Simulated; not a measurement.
Several settings converged on a (001) slab of VS2 (cut from a parent of space group no. 164; 6 atoms in the cell)

```
CELL_PARAMETERS angstrom
      3.28602     0.00000     0.00000
     -1.64301     2.84578     0.00000
      0.00000     0.00000    22.81750
ATOMIC_POSITIONS crystal
  V  0.00000 0.00000 0.36934
  S  0.66667 0.33333 0.30678
  S  0.33333 0.66667 0.43189
  V  0.00000 0.00000 0.63066
  S  0.66667 0.33333 0.56810
  S  0.33333 0.66667 0.69322
```
Moments meant for the start (each program seeds them in its own way; μB, in the order of the atoms V S S V S S): 2.0 0.0 0.0 2.0 0.0 0.0.

Base method: LDA (PW92), default PAW files made with PBE (plane waves).

Base settings: basis.ecutwfc = 420 eV; kpoints.mp_grid.grid = 11 11 1; hamiltonian.xc = lda; hamiltonian.pseudopotentials = {kind: paw} (the program's default PAW files); magnetization.spin_polarized = true; scf.occupations.method = gaussian; scf.occupations.width = 0.1 eV.

The count of work is k-points × plane waves × bands × iterations; it is no time. 

**The vacuum**

The mesh stays at the base's, so the ladder's end is converged at best in this setting alone.

Only quantities that move along the ladder and can be compared are tabulated.

These are the values that this program gave, and no reference: magnetic slabs can end in a higher state.

| vacuum between outermost atoms (Å) | free energy less the last step's (meV/atom) | largest difference of a force vector from the last step's (eV/Å) | net moment (μB/atom) | count of work / last |
|---|---|---|---|---|
| 3.0 | -21.38 | 0.098 | 0.155 | 0.30 |
| 4.0 | -5.08 | 0.058 | 0.103 | 0.40 |
| 5.0 | -0.53 | 0.015 | 0.095 | 0.44 |
| 6.0 | 0.07 | 0.003 | 0.094 | 0.35 |
| 7.0 | 0.07 | 0.001 | 0.094 | 0.38 |
| 8.0 | 0.03 | 0.001 | 0.093 | 0.44 |
| 10.0 | 0.02 | 0.001 | 0.093 | 0.49 |
| 12.0 | 0.00 | 0.001 | 0.093 | 0.53 |
| 14.0 | 0.01 | 0.000 | 0.093 | 0.59 |
| 17.0 | 0.01 | 0.000 | 0.093 | 0.67 |
| 20.0 | 0.01 | 0.000 | 0.093 | 0.74 |
| 25.0 | 0.01 | 0.001 | 0.093 | 0.87 |
| 30.0 | 0.00 | 0.000 | 0.093 | 1.0 |

Smallest vacuum between outermost atoms (Å) that holds the free energy within 1 meV/atom of the last step, with all finer ones: 5.0, at 0.44 of the last step's count of work; the step before is off by 5.1 meV/atom.

Smallest vacuum between outermost atoms (Å) that holds the net moment within 0.05 μB/atom of the last step, with all finer ones: 4.0, at 0.40 of the last step's count of work; the step before is off by 0.062 μB/atom.

Smallest vacuum between outermost atoms (Å) that holds the forces within 0.01 eV/Å of the last step, with all finer ones: 6.0, at 0.35 of the last step's count of work; the step before is off by 0.015 eV/Å.

**The k-point mesh**

Only quantities that move along the ladder and can be compared are tabulated.

The magnetic state is not the same in all runs (site moments differ, or a search went on to a lower state), so steps between rows are not convergence errors alone.

These are the values that this program gave, and no reference: magnetic slabs can end in a higher state.

```tsv
kpoints.mp_grid.grid	free energy less the last step's (meV/atom)	largest difference of a force vector from the last step's (eV/Å)	net moment (μB/atom)	count of work / last
2 2 1	332.29	0.367	0.183	0.026
3 3 1	19.78	0.209	0.105	0.033
4 4 1	-0.34	0.091	0.023	0.055
5 5 1	-0.99	0.049	0.000	0.060
6 6 1	2.23	0.024	0.158	0.077
7 7 1	0.57	0.023	0.198	0.088
8 8 1	0.18	0.010	0.196	0.12
10 10 1	0.80	0.003	0.140	0.15
11 11 1	0.56	0.008	0.093	0.19
13 13 1	0.17	0.003	0.109	0.25
16 16 1	0.00	0.003	0.137	0.33
18 18 1	-0.01	0.002	0.137	0.41
22 22 1	0.01	0.001	0.134	0.57
25 25 1	0.01	0.001	0.135	0.71
30 30 1	0.00	0.000	0.134	1.0
```

Coarsest kpoints.mp_grid.grid that holds the forces within 0.02 eV/Å of the last step, with all finer ones: 8 8 1, at 0.12 of the last step's count of work; the step before is off by 0.023 eV/Å.

Coarsest kpoints.mp_grid.grid that holds the free energy within 2 meV/atom of the last step, with all finer ones: 7 7 1, at 0.088 of the last step's count of work; the step before is off by 2.2 meV/atom.

Coarsest kpoints.mp_grid.grid that holds the net moment within 0.01 μB/atom of the last step, with all finer ones: 16 16 1, at 0.33 of the last step's count of work; the step before is off by 0.024 μB/atom.

**The plane-wave cutoff**

The mesh stays at the base's, so the ladder's end is converged at best in this setting alone.

Only quantities that move along the ladder and can be compared are tabulated.

These are the values that this program gave, and no reference: magnetic slabs can end in a higher state.

```tsv
basis.ecutwfc	free energy less the last step's (meV/atom)	largest difference of a force vector from the last step's (eV/Å)	net moment (μB/atom)	count of work / last
210 eV	1988.61	0.288	0.176	0.11
250 eV	561.67	0.064	0.090	0.16
295 eV	100.84	0.025	0.068	0.22
355 eV	7.99	0.001	0.096	0.27
420 eV	1.01	0.001	0.093	0.36
505 eV	0.58	0.000	0.093	0.46
630 eV	0.18	0.001	0.093	0.65
840 eV	0.00	0.000	0.093	1.0
```

Coarsest basis.ecutwfc that holds the net moment within 0.05 μB/atom of the last step, with all finer ones: 250 eV, at 0.16 of the last step's count of work; the step before is off by 0.083 μB/atom.

Coarsest basis.ecutwfc that holds the free energy within 0.5 meV/atom of the last step, with all finer ones: 630 eV; the step before is off by 0.58 meV/atom.

Coarsest basis.ecutwfc that holds the forces within 0.005 eV/Å of the last step, with all finer ones: 355 eV, at 0.27 of the last step's count of work; the step before is off by 0.025 eV/Å.

On the base run: the starting cell comes from a database of computed structures (which also holds hypothetical and non-ambient phases and stackings), without a prior relaxation at this level. The slab is cut from that crystal, and its faces are unrelaxed. Its lattice was rescaled by up to half a per cent. The moments shrank to a small part of their start, a low-spin state that need not be the lowest.

Keys are those of the program.
